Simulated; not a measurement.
## How far PBE and r2SCAN part for Li, uniaxial strain ε_xx = +1.25 %

Base system: Li in the bcc (W type) structure (space group Im-3m, No. 229; a = 3.435 Å; relaxed with 0.1 eV smearing). Axes: x, y, z lie along the cube axes.

(Cell as relaxed with PBE.)

Levels (PAW): PBE (420 eV, no spin-orbit coupling); r2SCAN (500 eV, scalar-relativistic without spin-orbit coupling).

Each level relaxes its own structure.

| base | PBE | r2SCAN |
|---|---|---|
| volume per atom | 20.27 Å³ | 21.03 Å³ |
| lattice parameter a | 3.435 Å | 3.477 Å |
| band gap | zero | zero |

The change: uniaxial strain ε_xx = +1.25 %, all other strain components held at zero, atoms relaxed at fixed cell.

| quantity | PBE | r2SCAN |
|---|---|---|
| stress (xx, yy, zz, yz, xz, xy; compression positive) | (-0.2, -0.2, -0.2, 0.0, 0.0, 0.0) GPa | … |
| shortest interatomic distance | 2.987 Å | … |
| energy relative to the base (free energy F) | +0.1 meV/atom | … |

### Question
Given the PBE results, estimate those of r2SCAN.

### Answer

- stress (xx, yy, zz, yz, xz, xy; compression positive), r2SCAN: (-0.2, -0.1, -0.1, 0.0, 0.0, 0.0) GPa
- shortest interatomic distance, r2SCAN: 3.024 Å
- energy relative to the base (free energy F), r2SCAN: +0.1 meV/atom

PBE's shortest interatomic distance lies 0.037 Å below r2SCAN's (1.2 %); the two agree on the energy relative to the base. Neither level is exact; r2SCAN is the comparison here, not a measurement.

Whether these cells are dynamically stable was not tested.
